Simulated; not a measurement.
**Several settings converged on InP (F-43m, 2 atoms in the cell)**

```
CELL_PARAMETERS angstrom
      0.00000     2.92619     2.92619
      2.92619     0.00000     2.92619
      2.92619     2.92619     0.00000
ATOMIC_POSITIONS crystal
  In 0.00000 0.00000 0.00000
  P  0.25000 0.25000 0.25000
```

Base method: LDA (PW92), default PAW files made with PBE (plane waves).

Base settings: basis.ecutwfc = 30.9 Ry; kpoints.mp_grid.grid = 7 7 7; hamiltonian.xc = lda; hamiltonian.pseudopotentials = {kind: paw} (the program's default PAW files); scf.occupations.method = fermi_dirac; scf.occupations.width = 0.0015 Ry.

Core times come from one kind of shared machine, to one figure; runs under 30 s give none. They don't rise steadily with the cutoff here and are no guide to its cost: load on shared machines can shift them by as much as the differences shown.

**Zone-centre phonons against the cutoff**

In this ladder: scf.occupations.method = fixed; scf.occupations.width = default; phonons.method = dfpt; phonons.dielectric = true; phonons.rigid_motions = translations.

The mesh stays at the base's, so the ladder's end is converged at best in this setting alone.

Frequencies are those of the unrelaxed cell, without the LO-TO term of polar crystals.

Only quantities that move along the ladder and can be compared are tabulated.

ε∞ and Born charges come from denser meshes that the program picks itself.

```tsv
basis.ecutwfc	highest zone-centre frequency (cm⁻¹)	largest Born charge (mean of the diagonal) (e)	mean ε∞	core time / last (rough)
15.4 Ry	296.4	2.576	11.757	0.9
18.4 Ry	299.6	2.507	11.813	0.9
21.7 Ry	297.4	2.489	11.870	0.5
26.1 Ry	298.6	2.483	11.895	0.4
30.9 Ry	298.7	2.483	11.898	0.4
37.1 Ry	298.7	2.483	11.899	0.4
46.3 Ry	298.7	2.483	11.900	1
```

Coarsest basis.ecutwfc that holds the mean ε∞ within 0.1 of the last step, with all finer ones: 18.4 Ry; the step before is off by 0.14.

Coarsest basis.ecutwfc that holds the highest zone-centre frequency within 2 cm⁻¹ of the last step, with all finer ones: 18.4 Ry; the step before is off by 2.3 cm⁻¹.

Coarsest basis.ecutwfc that holds the largest Born charge (mean of the diagonal) within 0.01 e of the last step, with all finer ones: 21.7 Ry; the step before is off by 0.024 e.

**The force threshold of a relaxation**

On InP (R3m, 2 atoms in the cell): one atom moved by 0.15 angstrom.

In this ladder: relax = atoms.

The largest force left is the length of an atom's force vector, not its largest component. In the first and last rows this length lies slightly above relax.f_tol.

The mesh stays at the base's, so the ladder's end is converged at best in this setting alone.

Only quantities that move along the ladder and can be compared are tabulated.

| relax.f_tol | free energy less the last step's (meV/atom) | largest force left (eV/Å) | relaxation steps |
|---|---|---|---|
| 0.2 eV/Å | 1.27 | 0.2073 | 3 |
| 0.1 eV/Å | 0.00 | 0.0011 | 3 |
| 0.05 eV/Å | 0.00 | 0.0011 | 3 |
| 0.03 eV/Å | 0.00 | 0.0011 | 3 |
| 0.02 eV/Å | 0.00 | 0.0012 | 4 |
| 0.01 eV/Å | 0.00 | 0.0012 | 4 |
| 0.005 eV/Å | 0.00 | 0.0012 | 4 |
| 0.002 eV/Å | 0.00 | 0.0012 | 4 |
| 0.001 eV/Å | 0.00 | 0.0012 | 4 |

Coarsest relax.f_tol that holds the largest force left within 0.02 eV/Å of the last step, with all finer ones: 0.1 eV/Å; the step before is off by 0.21 eV/Å.

Coarsest relax.f_tol that holds the free energy within 0.5 meV/atom of the last step, with all finer ones: 0.1 eV/Å; the step before is off by 1.3 meV/atom.

On the base run: the starting cell has typed, rounded lattice constants, without a prior relaxation at this level. Its lattice was rescaled by up to half a per cent.

Keys are those of the program.
